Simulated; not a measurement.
A structure of WTe2 on HfS2 (HfS2 octahedral (1T); WTe2 trigonal-prismatic (1H), a metastable form; layers strained to one cell) off equilibrium:

```yaml
crystal:
  lattice:
    - [3.61773, 0.00000, 0.00000]
    - [-1.80887, 3.13305, 0.00000]
    - [0.00000, 0.00000, 27.62000]
  atoms:
    - { symbol: S, position: [0.66667, 0.33333, 0.32585] }
    - { symbol: Hf, position: [0.00000, 0.00000, 0.37835] }
    - { symbol: S, position: [0.33333, 0.66667, 0.43085] }
    - { symbol: Te, position: [0.33333, 0.66667, 0.54308] }
    - { symbol: W, position: [0.66667, 0.33333, 0.60862] }
    - { symbol: Te, position: [0.33333, 0.66667, 0.67415] }
```

Calculation: PBE+D3(BJ) (plane waves to 420 eV, PAW). Scalar-relativistic, without spin–orbit coupling. Its k-point mesh 9×9×1, Fermi–Dirac width 0.01 eV. A dipole correction is on.

### Question
What forces act on the atoms (eV/Å, in the order given)?

### Answer
```csv
atom,Fx,Fy,Fz
S1,0.000,0.000,-0.041
Hf2,0.000,0.000,-0.104
S3,0.000,0.000,-0.483
Te4,0.000,0.000,0.971
W5,0.000,0.000,0.043
Te6,0.000,0.000,-0.385
```
